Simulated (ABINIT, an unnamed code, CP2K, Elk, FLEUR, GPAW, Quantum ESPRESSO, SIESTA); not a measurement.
**FeAl (Pm-3m, 2 atoms in the cell) computed with different codes at matched settings**

Self-consistent single point, at a second geometry (lattice scaled by 0.98). First geometry:

```yaml
crystal:
  lattice:
    - [2.91000, 0.00000, 0.00000]
    - [0.00000, 2.91000, 0.00000]
    - [0.00000, 0.00000, 2.91000]
  atoms:
    - { symbol: Al, position: [0.50000, 0.50000, 0.50000] }
    - { symbol: Fe, position: [0.00000, 0.00000, 0.00000] }
```

Shared settings, as the unnamed code writes them: kpoints.mp_grid.grid = 11 11 11; scf.occupations.method = fermi_dirac; scf.occupations.width = 0.1 eV. Potentials and cutoffs stand in the table.

```json
[
 {"code": "unnamed code", "model": "PBE, default PAW files", "ΔF from the first geometry (meV/atom)": "-7.7", "pressure (GPa)": "3.70", "cutoff": "default"},
 {"code": "Elk", "model": "PBE, all-electron FP-LAPW, Elk's shipped species files, APW+lo basis with extra local orbitals", "ΔF from the first geometry (meV/atom)": "-8.7", "pressure (GPa)": "–", "cutoff": "rgkmax 7.5"},
 {"code": "SIESTA", "model": "GGA PBE, numerical atomic orbitals TZP, PseudoDojo PBE standard norm-conserving potentials (rewritten from UPF to PSML)", "ΔF from the first geometry (meV/atom)": "-13.9", "pressure (GPa)": "2.42", "cutoff": "grid 350 Ry"},
 {"code": "FLEUR", "model": "PBE, all-electron FLAPW (FLEUR), scalar-relativistic valence", "ΔF from the first geometry (meV/atom)": "-4.2", "pressure (GPa)": "–", "cutoff": "Kmax 4.6 1/bohr"},
 {"code": "ABINIT", "model": "PBE, norm-conserving pseudopotentials (PseudoDojo nc-sr-05 PBE standard)", "ΔF from the first geometry (meV/atom)": "-8.7", "pressure (GPa)": "3.46", "cutoff": "90 Ry"},
 {"code": "CP2K", "model": "PBE, GPW, DZVP-MOLOPT-SR-GTH basis, GTH-PBE potentials (GTH_POTENTIALS)", "ΔF from the first geometry (meV/atom)": "-10.6", "pressure (GPa)": "3.08", "cutoff": "grid 600 Ry"},
 {"code": "GPAW", "model": "PBE, GPAW PAW datasets PBE (gpaw-data 1.0.1)", "ΔF from the first geometry (meV/atom)": "-0.7", "pressure (GPa)": "5.29", "cutoff": "850 eV"},
 {"code": "Quantum ESPRESSO", "model": "PBE, PSlibrary ultrasoft (PBE) pseudopotentials", "ΔF from the first geometry (meV/atom)": "-7.2", "pressure (GPa)": "3.78", "cutoff": "55 Ry"}
]
```

A dash marks a value that a program does not give, or that is left out as unsure.

Spin polarisation is off in all the runs, so the values are for non-magnetic FeAl. PBE's own ground state of this phase is ferromagnetic, with a moment on Fe.

The spread over the programs that give each value: ΔF from the first geometry within 13.2 meV/atom; pressure within 2.87 GPa.

SIESTA and CP2K use small atom-centred bases, whose incompleteness enters pressures, forces and empty levels differently from a plane-wave cutoff. Elk and FLEUR treat all electrons, but the usual bases taken here (sphere radii, linearisation, local orbitals, empty states) were not tested for convergence, so the values are no reference for the others. In FLEUR's run at the second geometry, about 0.04 electrons of a core also leak out of its sphere, which makes its small energy difference less sure. The unnamed code's pressure is given at a fixed set of plane waves, as the other plane-wave codes print theirs; with its correction for the finite basis it is 3.77 GPa. In the pressure, SIESTA (by 1.32) and GPAW (by 1.55) lie more than 1 GPa from the median of the plane-wave programs.

The starting cell has typed, rounded lattice constants, without a prior relaxation at this level. For this run, on top of that: lattice scaled by 0.98.

Keys are those of the unnamed code.
